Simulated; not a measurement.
Li2Se: energy against strain

Li2Se (antifluorite, Fm-3m, 18.057 Å³/atom at rest, cube axes along x, y and z) under a strain ε along a cube axis (axis z), the other axes held. PBE in a plane-wave DFT program (PAW, default set), 420 eV, 10×10×10 Γ-centred mesh, Fermi-Dirac smearing 0.05 eV; ions are relaxed within the symmetry of each cell.

Here s stands for strain and y for E less E0.

```csv
strain (%),E less E0 (meV/atom)
-3.00,?
-1.50,0.86
-1.00,0.38
-0.50,0.09
0.00,0.00
0.50,0.09
1.00,0.37
1.50,0.83
```

**Question.** Using a parabola, estimate the missing y at s = -3.00 from the other rows, showing the fit.

**Answer.** Least squares gives y = -0.002 - 0.0079·s + 0.3767·s². Residuals (row less fit): 0.003, -0.003, -0.006, 0.002, 0.002, 0.003, -0.004; standard error 0.005 (degrees of freedom: 4). Twice the quadratic coefficient over the volume, 2 × 0.3767 meV × 10⁴ × 0.1602 / 18.057 Å³, is the elastic constant C11 = 67 ± 0.4 GPa. At the withheld row, y = -0.002 - 0.0079 × (-3.0) + 0.3767 × (-3.0)² = 3.412 meV/atom. The calculation gives 3.48 meV/atom, 0.068 meV/atom above the prediction (2.0 % of the range of y in the table). The row lies outside the fitted rows, so this is an extrapolation. The fitted rows scatter only by rounding.

One order more, fitted to all 13 runs of the series, follows each within 0.01, so the miss is the next term of a smooth law. Rows are the converged runs of the series near zero and its far end; series whose fitted rows scatter by over a few per cent of the range, as at a crossing or softening among them, aren't shown in this form. Most that stay on the fit to the last digits aren't either.
